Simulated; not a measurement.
The reference is SrVO3 in the cubic perovskite structure (space group Pm-3m, No. 221; a = 3.8407 Å; ferromagnetic).

Level of theory: r2SCAN, without spin-orbit coupling.

Base values:

```
Item                         Value
-------------------  -------------
Lattice parameter a       384.1 pm
Magnetic state       ferromagnetic
```

Now apply this change: cell and atoms relaxed at a pressure of 7.5 GPa.

Problem. Predict the new lattice parameter a and magnetic state.

Solution. The lattice parameter a decreases by 4.53 pm, from 384.1 pm to 379.5 pm; the magnetic state stays ferromagnetic.

Real SrVO3 is a paramagnetic metal without magnetic order; the ferromagnetic state is what r2SCAN gives from a ferromagnetic start, and other magnetic orders were not ruled out. Load acts through the strain it causes; cell and atoms are relaxed under it. Whether these cells are dynamically stable was not tested. No other phases were tried under pressure. No Hubbard U is applied, and correlation can decide whether such a compound is a metal.
